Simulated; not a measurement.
How the polycrystal shear modulus of rock-salt NbN (the cubic high-temperature form; hexagonal forms are the stable ones at low temperature) moves with the method

No measured value is used here.

```
level (code)     value (GPa)  cell (Å³/atom)
---------------  -----------  --------------
LDA             155           10.33
PBE             134           10.80
PBEsol          148           10.51
```

The crystal itself was run without spin with LDA, PBE, PBEsol; a magnetic state was not tried in these runs. LDA, PBE, PBEsol: symmetry holds this phase in the static calculation, where it need not be a minimum. Each level is taken at its own relaxed cell. The program's density-functional and Hartree–Fock values are scalar-relativistic unless marked +SOC, with PAW data made under PBE.

The program is a first-principles code.
